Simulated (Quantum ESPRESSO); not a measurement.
A self-consistent single point of Be (P-3m1, 2 atoms in the cell) with Quantum ESPRESSO.

Computed with PBE, PSlibrary PAW (PBE) pseudopotentials (plane waves; Quantum ESPRESSO).

```
Be
1.0
    1.13928    -1.97328     0.00000
    1.13928     1.97328     0.00000
    0.00000     0.00000     3.56210
Be
2
Direct
  0.33333   0.66667   0.26404
  0.66667   0.33333   0.75000
```

Reference input (self-consistent single point, DFT, PBE, plane waves, PSlibrary PAW (PBE) pseudopotentials): ecutwfc = 40 Ry; ecutrho = 240 Ry; occupations = smearing; smearing = fermi-dirac; degauss = 0.0073499 Ry; potentials = {Be: Be.pbe-n-kjpaw_psl.1.0.0.UPF}; K_POINTS = automatic 16 16 9 0 0 0; conv_thr = 1e-10 Ry; mixing_beta = 0.4. This run's input differs from it in these lines:

```diff
@@ -16,3 +16,3 @@
    smearing = 'fermi-dirac'
-   degauss = 0.0073499
+   degauss = 0.0036749
 /
@@ -28,3 +28,3 @@
 K_POINTS {automatic}
-16 16 9  0 0 0
+22 22 12  0 0 0
 CELL_PARAMETERS {angstrom}
```

Log, with long lists cut:

```
     Self-consistent Calculation

     iteration #  1     ecut=    40.00 Ry     beta= 0.40

     Threshold (ethr) on eigenvalues was too large:
     Diagonalizing with lowered threshold

     c_bands:  1 eigenvalues not converged

     total energy              =     -13.63695357 Ry
     estimated scf accuracy    <       0.00327000 Ry

     iteration #  2     ecut=    40.00 Ry     beta= 0.40

     total energy              =     -13.63719960 Ry
     estimated scf accuracy    <       0.00072544 Ry

     iteration #  3     ecut=    40.00 Ry     beta= 0.40
     c_bands:  1 eigenvalues not converged

     total energy              =     -13.63728717 Ry
     estimated scf accuracy    <       0.00007954 Ry

   [... 6 blocks of this kind left out ...]

     iteration # 10     ecut=    40.00 Ry     beta= 0.40

     total energy              =     -13.63731649 Ry
     estimated scf accuracy    <          1.2E-10 Ry

     iteration # 11     ecut=    40.00 Ry     beta= 0.40
     End of self-consistent calculation

     Number of k-points >= 100: set verbosity='high' to print the bands.

     the Fermi energy is     8.1282 ev

!    total energy              =     -13.63731649 Ry
     estimated scf accuracy    <          8.7E-12 Ry
     smearing contrib. (-TS)   =      -0.00008631 Ry
     internal energy E=F+TS    =     -13.63723018 Ry

     convergence has been achieved in  11 iterations

     Forces acting on atoms (cartesian axes, Ry/au):

     atom    1 type  1   force =     0.00000000    0.00000000   -0.01520139
     atom    2 type  1   force =     0.00000000    0.00000000    0.01520139

     Total force =     0.021498     Total SCF correction =     0.000001

          total   stress  (Ry/bohr**3)                   (kbar)     P=      -16.47
  -0.00018879  -0.00000000   0.00000000          -27.77       -0.00        0.00
   0.00000000  -0.00018879   0.00000000            0.00      -27.77        0.00
   0.00000000   0.00000000   0.00004172            0.00        0.00        6.14

   JOB DONE.
```

The run converged in 11 iterations. Against the reference run the free energy rises by 2.9 meV/atom, the pressure stays near -1.65 GPa while the zz stress (positive for compression) goes from -0.45 to 0.61 GPa and the largest force hardly changes (0.390 to 0.391 eV/Å).

The starting cell has typed, rounded lattice constants, without a prior relaxation at this level. Its lattice was rescaled by up to half a per cent. One atom was moved a little off its site on purpose.
